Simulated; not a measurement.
The parent structure is Ir in the fcc (Cu type) structure (space group Fm-3m, No. 225; a = 3.871 Å; relaxed with 0.1 eV smearing). Axes: x, y, z lie along the cube axes.

Level of theory: DFT with PBE, PAW potentials and a 420 eV plane-wave cutoff, no spin-orbit coupling, earlier PAW set.

For the base:

| Property | Result |
|---|---|
| Shortest interatomic distance | 5.173 bohr |

Now apply this change: the cell is stretched by 3.14 % along z with no lateral relaxation, atoms relaxed at fixed cell.

Q: Estimate the effect on the shortest interatomic distance.

A: The shortest interatomic distance remains 5.173 bohr.

Q: Predict the new energy relative to the base.

A: The energy rises by 24 meV/atom.

Q: What happens to the stress?

A: The stress (xx, yy, zz, yz, xz, xy; compression positive) comes out as (-6.3, -6.3, -16.4, 0.0, 0.0, 0.0) GPa.

The cells carry an imposed strain or load. No phonon test of stability was made. All final runs are without spin polarisation.
